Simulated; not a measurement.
Band gap of HfS3 (P2₁/m, No. 11, 8 atoms in the cell; start mp-9922) at several levels of theory

No measured value is used here.

```json
[
 {"level (code)": "LDA", "value (eV)": "0.76", "cell (Å³/atom)": "19.20"},
 {"level (code)": "PBEsol+SOC", "value (eV)": "0.91 (indirect)", "cell (Å³/atom)": "19.97"},
 {"level (code)": "dielectric-dependent PBEsol hybrid", "value (eV)": "1.68", "cell (Å³/atom)": "19.97"},
 {"level (code)": "r²SCAN0", "value (eV)": "2.85", "cell (Å³/atom)": "19.97"}
]
```

Computed values are for a static lattice. Levels without +SOC have no spin–orbit coupling; where heavier elements are present it shifts gaps, mostly down, and can invert bands.  Values are at the PBE-D3(BJ) cell; LDA at the level's own equilibrium cell. Cutoffs and k meshes differ between the levels. The program's density-functional and Hartree–Fock values are scalar-relativistic unless marked +SOC, with PAW data made under PBE.

A start named mp-… is a Materials Project structure, which need not be a measured phase.

The program is a code for electronic structure.
